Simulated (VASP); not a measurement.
**KMgF3: shear stress against shear**

KMgF3 (cubic perovskite, Pm-3m, 12.659 Å³/atom and stress up to 0.13 GPa in the relaxed cell, cube axes along x, y and z) under an engineering shear γ in the xy plane. PBEsol in VASP (plane waves, PAW), 600 eV, 8×8×8 Γ-centred mesh, Gaussian smearing 0.05 eV; ions are relaxed, or left where forces stay under 0.02 eV/Å, within the symmetry of each cell. Stress is positive for a compressed cell.

Here s stands for strain and y for shear stress.

| strain (%) | shear stress (GPa) |
|---|---|
| 0.00 | 0.00 |
| 0.50 | -0.23 |
| 1.00 | -0.46 |
| 1.50 | -0.70 |
| 3.00 | ? |

The 4 complete rows are fitted with a straight line, y against s. Means: s 0.75000, y -0.348. About the means, the sum of products is -0.58250 and the sum of squares of s is 1.2500; the slope is their ratio. Least squares gives y = 0.002 - 0.4660·s. Residuals (row less fit): -0.002, 0.001, 0.004, -0.003; standard error 0.004 (degrees of freedom: 2). The slope gives the elastic constant C44 = 46.6 ± 0.3 GPa (± standard error of the fit, which holds the terms cut off).

**Question.** What does the fit predict for y at s = 3.00, and how far is the calculated value from it?

**Answer.** y = 0.002 - 0.4660 × 3.0 = -1.396 GPa. The calculation gives -1.39 GPa, 0.006 GPa above the prediction (0.4 % of the range of y in the table). The row lies outside the fitted rows, so this is an extrapolation, and the difference is no larger than the rounding of the stresses can cause: no departure from the straight line is resolved. The scatter of the fitted rows lies at the last printed digit.

The primitive cell can neither tilt nor turn polar against its symmetry, as such crystals can under strain. Rows are the converged runs of the series near zero and its far end, less any whose ions stayed unrelaxed beside relaxed ones; series whose fitted rows scatter by over a few per cent of the range, as at a crossing or softening among them, aren't shown in this form. Most that stay on the fit to the last digits aren't either.
